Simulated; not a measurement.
**AlAs: response to strain**

Consider AlAs in the zinc blende structure (space group F-43m, No. 216; a = 5.728 Å). Axes: x, y, z lie along the cube axes.

Strains are applied to the cell and any free atomic positions relax; under biaxial strain the out-of-plane vector relaxes too.

Levels (PAW, earlier PAW set): PBE (420 eV, no spin-orbit coupling); PBEsol (420 eV, spin-orbit coupling left out).

The base cell above is that of PBE; each level relaxes its own structures.

| case | band gap, PBE | band gap, PBEsol |
|---|---|---|
| biaxial strain −4.90 %, plane normal [001], relaxed out of plane | 1.08 eV | [?] |
| biaxial strain −4.02 %, plane normal [001], relaxed out of plane | 1.16 eV | 0.99 eV |
| biaxial strain +0.38 %, plane normal [001], relaxed out of plane | 1.47 eV | [?] |
| biaxial strain +1.21 %, plane normal [001], relaxed out of plane | 1.38 eV | 1.21 eV |
| biaxial strain +1.66 %, plane normal [001], relaxed out of plane | 1.34 eV | [?] |
| biaxial strain −4.64 %, plane normal [111], relaxed out of plane | 1.00 eV | 0.81 eV |
| isotropic strain +2.38 % | 1.25 eV | [?] |
| tensor shear ε_xz = −3.35 % | 1.01 eV | 0.83 eV |
| strain tensor (xx, yy, zz, yz, xz, xy) = (+1.44, +0.47, −0.44, +0.48, +0.60, −0.40) % | 1.40 eV | [?] |
| strain tensor (xx, yy, zz, yz, xz, xy) = (+1.63, +2.45, +0.69, −0.32, +1.10, +1.36) % | 1.27 eV | 1.20 eV |
| strain tensor (xx, yy, zz, yz, xz, xy) = (−0.54, −0.51, +1.19, +0.15, +0.10, −0.54) % | 1.40 eV | 1.24 eV |
| tensor shear ε_xz = +0.79 % | 1.43 eV | [?] |

Problem. Some entries are withheld; estimate them.

Solution. 
- biaxial strain −4.90 %, plane normal [001], relaxed out of plane, band gap, PBEsol: 0.91 eV
- biaxial strain +0.38 %, plane normal [001], relaxed out of plane, band gap, PBEsol: 1.30 eV
- biaxial strain +1.66 %, plane normal [001], relaxed out of plane, band gap, PBEsol: 1.17 eV
- isotropic strain +2.38 %, band gap, PBEsol: 1.38 eV
- strain tensor (xx, yy, zz, yz, xz, xy) = (+1.44, +0.47, −0.44, +0.48, +0.60, −0.40) %, band gap, PBEsol: 1.23 eV
- tensor shear ε_xz = +0.79 %, band gap, PBEsol: 1.26 eV

The two levels differ by at most about 0.19 eV. They disagree on the order of isotropic strain +2.38 % and biaxial strain +0.38 %, plane normal [001], relaxed out of plane and of 7 more pairs.

Whether these cells are dynamically stable was not tested.
